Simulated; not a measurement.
The reference is CsBr in the CsCl type structure (space group Pm-3m, No. 221; a = 4.3890 Å). Axes: x, y, z lie along the cube axes.

(Cell as relaxed with PBE.)

Levels (PAW): PBE (420 eV, no SOC); r2SCAN (500 eV, scalar-relativistic without spin-orbit coupling).

Each level relaxes its own structure.

```csv
base,PBE,r2SCAN
volume per atom,42.27 Å³,40.41 Å³
lattice parameter a,4.389 Å,4.323 Å
band gap,4.26 eV,5.19 eV
```

It is then changed as follows: a free-standing slab of 2 layers (4 atoms, 2 a layer) is cut normal to [110], with 15 Å of vacuum and the in-plane cell held at bulk.

```json
[
 {"quantity": "band gap", "PBE": "3.85 eV", "r2SCAN": "(withheld)"},
 {"quantity": "shortest interatomic distance", "PBE": "3.690 Å", "r2SCAN": "(withheld)"},
 {"quantity": "excess energy per area of both faces (slab less bulk energy over the cell's area: twice a surface energy)", "PBE": "0.24 J/m²", "r2SCAN": "(withheld)"},
 {"quantity": "shift of the gap caused by the change", "PBE": "-0.41 eV", "r2SCAN": "(withheld)"}
]
```

Problem. Predict the r2SCAN column.

Solution. 
- band gap, r2SCAN: 4.69 eV
- shortest interatomic distance, r2SCAN: 3.657 Å
- excess energy per area of both faces (slab less bulk energy over the cell's area: twice a surface energy), r2SCAN: 0.33 J/m²
- shift of the gap caused by the change, r2SCAN: -0.50 eV

PBE's band gap lies 0.84 eV below r2SCAN's; PBE's shortest interatomic distance lies 0.033 Å above r2SCAN's (0.9 %); PBE's excess energy per area of both faces lies 0.09 J/m² below r2SCAN's; PBE's shift of the gap caused by the change lies 0.097 eV above r2SCAN's. Neither level is exact; r2SCAN is the comparison here, not a measurement.

Slab and bulk use different k-meshes, which limits the precision of the excess energy. Stability against distortions was not tested.
